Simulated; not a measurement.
A set of related cells and their spacing of layers.

Cell A: a slab of Be (hcp, P6₃/mmc) cut along (0001), 12 atoms, hexagonal cell of 2.26 Å (4.4 Å²), symmetry P-3m1, 19.8 Å thick under 16 Å of vacuum, in-plane vectors held at the crystal's; planes from bottom to top: Be × 12; all atoms within 0.5 Å of the crystal's sites, so no reconstruction; spin state with PBE: run without spin, k-point mesh 23×23×1.
```
CELL_PARAMETERS angstrom
      2.26413     0.00000     0.00000
      1.13207     1.96080     0.00000
      0.00000     0.00000    35.45774
ATOMIC_POSITIONS crystal
  Be 0.66667 0.66667 0.22129
  Be 0.00000 0.00000 0.27295
  Be 0.66667 0.66667 0.32373
  Be 0.00000 0.00000 0.37426
  Be 0.66667 0.66667 0.42458
  Be 0.00000 0.00000 0.47487
  Be 0.66667 0.66667 0.52513
  Be 0.00000 0.00000 0.57542
  Be 0.66667 0.66667 0.62574
  Be 0.00000 0.00000 0.67627
  Be 0.66667 0.66667 0.72705
  Be 0.00000 0.00000 0.77871
```

Cell B: a slab of Be (hcp, P6₃/mmc) cut along (0001), 24 atoms, hexagonal cell of 2.26 Å (4.4 Å²), symmetry P-3m1, 41.2 Å thick under 16 Å of vacuum, in-plane vectors held at the crystal's; planes from bottom to top: Be × 24; all atoms within 0.5 Å of the crystal's sites, so no reconstruction; spin state with PBE: run without spin, k-point mesh 23×23×1.
```yaml
crystal:
  lattice:
    - [2.26413, 0.00000, 0.00000]
    - [1.13207, 1.96080, 0.00000]
    - [0.00000, 0.00000, 56.68437]
  atoms:
    - { symbol: Be, position: [0.66667, 0.66667, 0.13692] }
    - { symbol: Be, position: [0.00000, 0.00000, 0.16924] }
    - { symbol: Be, position: [0.66667, 0.66667, 0.20101] }
    - { symbol: Be, position: [0.00000, 0.00000, 0.23262] }
    - { symbol: Be, position: [0.66667, 0.66667, 0.26410] }
    - { symbol: Be, position: [0.00000, 0.00000, 0.29557] }
    - { symbol: Be, position: [0.66667, 0.66667, 0.32700] }
    - { symbol: Be, position: [0.00000, 0.00000, 0.35845] }
    - { symbol: Be, position: [0.66667, 0.66667, 0.38990] }
    - { symbol: Be, position: [0.00000, 0.00000, 0.42135] }
    - { symbol: Be, position: [0.66667, 0.66667, 0.45281] }
    - { symbol: Be, position: [0.00000, 0.00000, 0.48427] }
    - { symbol: Be, position: [0.66667, 0.66667, 0.51573] }
    - { symbol: Be, position: [0.00000, 0.00000, 0.54719] }
    - { symbol: Be, position: [0.66667, 0.66667, 0.57865] }
    - { symbol: Be, position: [0.00000, 0.00000, 0.61010] }
    - { symbol: Be, position: [0.66667, 0.66667, 0.64155] }
    - { symbol: Be, position: [0.00000, 0.00000, 0.67300] }
    - { symbol: Be, position: [0.66667, 0.66667, 0.70443] }
    - { symbol: Be, position: [0.00000, 0.00000, 0.73590] }
    - { symbol: Be, position: [0.66667, 0.66667, 0.76738] }
    - { symbol: Be, position: [0.00000, 0.00000, 0.79899] }
    - { symbol: Be, position: [0.66667, 0.66667, 0.83076] }
    - { symbol: Be, position: [0.00000, 0.00000, 0.86308] }
```

Computed with an electronic-structure code (plane waves, PAW), the program's default PAW set. Each column's cells are at rest at that level; cells on a host keep its relaxed lattice. The structures are the rest points that the relaxations reached, not proven lowest. Larger cells are relaxed from a start prepared with the learned potential CHGNet till forces fall under 0.03 eV/Å, which some starts already meet. The meshes named are those of the closing points. For stacks the gap between the facing planes of neighbouring layers, for slabs the distance of the two top planes (atoms within 0.45 Å in height make one plane), for layered crystals the repeat.

Values (Å):

```json
[
 {"system": "A", "PBE": "1.83 (like pair inside: 1.78)"},
 {"system": "B", "PBE": "1.83 (like pair inside: 1.78)"}
]
```

With PBE the two cells' values agree to within 0.01 Å.

The program is a code for electronic structure.
